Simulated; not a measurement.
**ZrS2, pressure series**

The parent structure is ZrS2 in the CdI2 type structure (space group P-3m1, No. 164; a = 3.578 Å, c = 5.540 Å; layered, stacked along the Cartesian z axis).

Cell and atoms are relaxed at each pressure.

Calculations: PBEsol-D3(BJ), scalar-relativistic without spin-orbit coupling.

Question: Only one of these has no band gap. Which?
A. pressure 3 GPa
B. pressure 0.3 GPa
C. pressure 1.5 GPa

Answer: A, pressure 3 GPa. Computed: pressure 1.5 GPa: 0.13 eV; pressure 0.3 GPa: 0.26 eV; pressure 3 GPa: zero

A case with no gap was solved on a k-mesh chosen for an insulator, which is coarse for it. Load acts through the strain it causes; cell and atoms are relaxed under it. No phonon test of stability was made. All final runs are without spin polarisation. The zero or small gap of ZrS2 can change with the level of theory.
